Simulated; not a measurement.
For rock-salt LaN, PBE (PAW) gives:

| Quantity | Result |
|---|---|
| lattice parameter a | 5.311 Å |
| bulk modulus | 121 GPa |

Q: What does r²SCAN+SOC (PAW) give for the same quantities?

A: 
- lattice constant a: 5.305 Å (falls by 0.1 %)
- bulk modulus: 130 GPa (goes up by 7.4 %)

Changes are worked out from the printed values.

Unless a cell is named, each level is at its own relaxed cell (PBE 18.73, r²SCAN+SOC 18.66 Å³/atom).

The program's density-functional and Hartree–Fock values are scalar-relativistic unless marked +SOC, with PAW data made under PBE.
